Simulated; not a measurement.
C11b MoSi2 was calculated with PBEsol (plane waves, PAW).

Total energies, extrapolated to zero smearing (they compare only within this program, potentials and cutoff):

```json
[
 {"system": "C11b MoSi2, relaxed", "energy (eV/atom)": "-2047.4225"},
 {"system": "diamond-structure Si", "energy (eV/atom)": "-621.4927"},
 {"system": "bcc Mo", "energy (eV/atom)": "-4897.4703"}
]
```

Question: Work out the enthalpy of formation per atom.

Answer: ΔH_f ≈ ΔE = -2047.4225 − [2 × (-621.4927) + 1 × (-4897.4703)]/3 = -0.604 eV/atom (0 K, no vibrations). The reference value is -0.496 ± 0.02 eV/atom (measured, 298 K, copied from a table, unchecked, no zero-point or thermal correction; as tabulated in Wang et al. (2021), doi:10.1038/s41598-021-94550-5), a difference of -0.108 eV/atom.

The PAW data were made under PBE.
